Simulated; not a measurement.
Start of a relaxation of Ru 2H with hex-I1-pair stacking, 8 layers:

```xyz
8
Lattice="2.7224 0.0000 0.0000 -1.3612 2.3576 0.0000 0.0000 0.0000 17.1629" Properties=species:S:1:pos:R:3 pbc="T T T"
Ru     0.0000     0.0000     0.0000
Ru     0.0000     1.5718     2.1454
Ru     0.0000     0.0000     4.2907
Ru     0.0000     1.5718     6.4361
Ru     0.0000     0.0000     8.5815
Ru     0.0000     3.1435    10.7268
Ru     0.0000     0.0000    12.8722
Ru     0.0000     3.1435    15.0176
```

The numbers are results of PBE (plane waves to 420 eV, PAW), not measurements. Scalar-relativistic, without spin–orbit coupling; the runs are not spin-polarised. Its k-point mesh 21×21×3, Fermi–Dirac width 0.05 eV.

Held fixed: cell quantities a, b, gamma; free forces relaxed under 0.01 eV/Å.

Task: What does it relax into, and how much energy is released?

Result: The energy falls by 0.037 eV, and the end has space group P6_3/mmc, which the start had and the run cannot lower.

```xyz
8
Lattice="2.7224 0.0000 0.0000 -1.3612 2.3576 0.0000 0.0000 0.0000 17.2534" Properties=species:S:1:pos:R:3 pbc="T T T"
Ru     0.0000     0.0000     0.0000
Ru     0.0000     1.5718     2.1859
Ru     0.0000     0.0000     4.3133
Ru     0.0000     1.5718     6.4407
Ru     0.0000     0.0000     8.6267
Ru     0.0000     3.1435    10.8126
Ru     0.0000     0.0000    12.9400
Ru     0.0000     3.1435    15.0674
```
